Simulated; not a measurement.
Start from GaN in the rock salt structure (space group Fm-3m, No. 225; a = 4.219 Å).

All numbers come from PBEsol (PAW, without spin-orbit coupling).

Base values:

- Gap between the host's bands: 0.54 eV
- Gap character: indirect, K–Γ (52 % along) → X

It is then changed as follows: electron doping at 5.0×10^21 cm⁻³ (0.0939 per cell), with a uniform compensating background at fixed cell and a 300 K Fermi–Dirac width.

### Question
Estimate the effect on the Fermi level from band edge.

### Answer
The Fermi level relative to the doped band's edge (positive inside the band; to 0.05 eV) is +1.60 eV.

### Question
What happens to the gap between the host's bands?

### Answer
The gap between the host's bands stays essentially unchanged (0.54 eV against 0.55 eV).

### Question
Predict the new gap character.

### Answer
The gap character stays indirect, K–Γ (52 % along) → X.

Charged cell with a jellium background: band edges are those of the host's band count, energies are not comparable with the neutral cell, and many-body gap narrowing is missing. No phonon test of stability was made. This is not the structure that GaN has at room temperature and ambient pressure.
